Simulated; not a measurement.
The parent structure is Al₂Cu (space group I4/mcm, No. 140; a = 6.059 Å, c = 4.874 Å). Axes: x, y, z lie along a, b, c of the conventional cell.

The change: uniaxial strain ε_xx = −0.81 %, all other strain components held at zero, atoms relaxed at fixed cell.

Levels (PAW, earlier PAW set): PBE (420 eV, no SOC); r2SCAN (500 eV, no spin-orbit coupling).

The geometry is relaxed with PBE.

| Property | Value |
|---|---|
| PBE pressure | 0.8 GPa |

With r2SCAN at the same geometry, the pressure decreases by 3.7 GPa to -2.9 GPa.

Single points use the geometry relaxed with PBE. Their cutoffs differ, which shifts pressures a little. Stability against distortions was not tested. All final runs are without spin polarisation.
